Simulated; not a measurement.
**Response to strain in GaSb**

Consider GaSb in the zinc blende structure (space group F-43m, No. 216; a = 6.049 Å). Axes: x, y, z lie along the cube axes.

Strains are applied to the cell and any free atomic positions relax; under biaxial strain the out-of-plane vector relaxes too.

All numbers come from an electronic-structure code, LDA, PAW, cutoff 420 eV, spin-orbit coupling left out.

Notes on the quantities. band gap: uncertain: the Fermi level lies in a band; the base alone; energy relative to the base: free energy F; pressure: mean of the normal stresses, compression positive.

```tsv
variant	band gap	energy relative to the base	pressure
base	0.07 eV	0 meV/atom	0.0 kbar
biaxial strain −2.50 %, plane normal [111], relaxed out of plane	0.18 eV	+14 meV/atom	23.2 kbar
biaxial strain −2.08 %, plane normal [111], relaxed out of plane	0.17 eV	?	?
biaxial strain −1.67 %, plane normal [111], relaxed out of plane	0.16 eV	+6.3 meV/atom	15.0 kbar
biaxial strain −1.25 %, plane normal [111], relaxed out of plane	0.14 eV	+3.5 meV/atom	11.1 kbar
biaxial strain −0.83 %, plane normal [111], relaxed out of plane	0.12 eV	+1.5 meV/atom	7.2 kbar
biaxial strain +0.42 %, plane normal [111], relaxed out of plane	zero	+0.4 meV/atom	-0.3 GPa
biaxial strain +0.83 %, plane normal [111], relaxed out of plane	zero	+1.5 meV/atom	-0.7 GPa
biaxial strain +1.25 %, plane normal [111], relaxed out of plane	0.05 eV	+3.3 meV/atom	-9.9 kbar
biaxial strain +1.67 %, plane normal [111], relaxed out of plane	zero	+5.8 meV/atom	-1.3 GPa
```

Question: What belongs in the blanks?

Answer: 
- biaxial strain −2.08 %, plane normal [111], relaxed out of plane, energy relative to the base: +9.9 meV/atom
- biaxial strain −2.08 %, plane normal [111], relaxed out of plane, pressure: 19.0 kbar

Spin-orbit coupling, missing from the scalar runs, can matter with Sb. No phonon test of stability was made. All final runs are without spin polarisation. Gaps under 0.05 eV, about the width of the smearing, are given as zero. The lone 0.05 eV at +1.25 % lies at this limit, so it doesn't show that the gap reopens under tension. A zero or small gap of GaSb can be the functional's error rather than a property of the material.
